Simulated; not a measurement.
# Ti3Al: Al → Cd

The parent structure is Ti3Al (space group P6_3/mmc, No. 194; a = 5.756 Å, c = 4.655 Å).

One thing is altered: Cd takes the place of Al on all its sites; the structure is relaxed again.

Computed with DFT with PBE, PAW potentials and a 420 eV plane-wave cutoff, no spin-orbit coupling. Γ-centred 9×9×10 mesh, Fermi–Dirac width 0.05 eV, for the changed cell.

```tsv
quantity	base	changed	shift
volume per atom	16.69 Å³	18.02 Å³	+1.323 Å³
density	4.24 g/cm³	5.90 g/cm³	+1.66 g/cm³
lattice parameter a	575.6 pm	586.8 pm	+11.27 pm
c/a ratio	0.809	0.824	+0.015
space group	P6_3/mmc (No. 194)	P6_3/mmc (No. 194)	–
shortest interatomic distance	282.5 pm	290.3 pm	+7.86 pm
band gap	zero	zero	–
```

Stability against distortions was not tested. As relaxed here, Ti3Cd is a hypothetical phase, not in the database extracts checked. All final runs are without spin polarisation. Ti3Cd has a high density of states at the Fermi level and may be magnetic at this level.
